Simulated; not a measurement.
A 33-atom cell of Cl interstitial in fcc Ag, charge 0, off equilibrium (a step of a relaxation). These are PBE, PAW (plane waves to 420 eV) values and carry that method's errors. 6×6×6 shifted k-points, no spin polarisation. The relaxation began from host sites. No random moves were made, so the site's symmetry is held. Other starts of this defect can end lower.

```
33
Lattice="8.297 0.000 0.000 0.000 8.297 0.000 0.000 0.000 8.297" Properties=species:S:1:pos:R:3 pbc="T T T"
Ag     0.000     0.000    -0.001
Ag     0.000     2.067     2.074
Ag     2.067     0.000     2.074
Ag     2.064     2.064    -0.010
Ag     0.000     0.000     4.149
Ag     0.000     2.073     6.223
Ag     2.073     0.000     6.223
Ag     2.064     2.064     4.159
Ag     0.000     4.148    -0.007
Ag     0.000     6.230     2.074
Ag     1.878     4.148     2.074
Ag     2.064     6.233    -0.010
Ag     0.000     4.148     4.156
Ag     0.000     6.224     6.223
Ag     2.067     4.148     6.223
Ag     2.064     6.233     4.159
Ag     4.148     0.000    -0.007
Ag     4.148     1.878     2.074
Ag     6.230     0.000     2.074
Ag     6.233     2.064    -0.010
Ag     4.148     0.000     4.156
Ag     4.148     2.067     6.223
Ag     6.224     0.000     6.223
Ag     6.233     2.064     4.159
Ag     4.148     4.148    -0.196
Ag     4.148     6.418     2.074
Ag     6.418     4.148     2.074
Ag     6.233     6.233    -0.010
Ag     4.148     4.148     4.344
Ag     4.148     6.230     6.223
Ag     6.230     4.148     6.223
Ag     6.233     6.233     4.159
Cl     4.148     4.148     2.074
```

Task: Which atoms (counted from 1) feel the largest forces, and how much energy is released by the end of this relaxation?

Result: 
```json
[
 {"atom": "Ag11", "Fx": "-2.29", "Fy": "0.00", "Fz": "0.00", "size (eV/Å)": "2.29"},
 {"atom": "Ag26", "Fx": "0.00", "Fy": "2.29", "Fz": "0.00", "size (eV/Å)": "2.29"},
 {"atom": "Ag27", "Fx": "2.29", "Fy": "0.00", "Fz": "0.00", "size (eV/Å)": "2.29"},
 {"atom": "Ag29", "Fx": "0.00", "Fy": "0.00", "Fz": "2.29", "size (eV/Å)": "2.29"},
 {"atom": "Ag25", "Fx": "0.00", "Fy": "0.00", "Fz": "-2.29", "size (eV/Å)": "2.29"},
 {"atom": "Ag18", "Fx": "0.00", "Fy": "-2.29", "Fz": "0.00", "size (eV/Å)": "2.29"}
]
```
Relaxation lowers the energy by 1.62 eV.
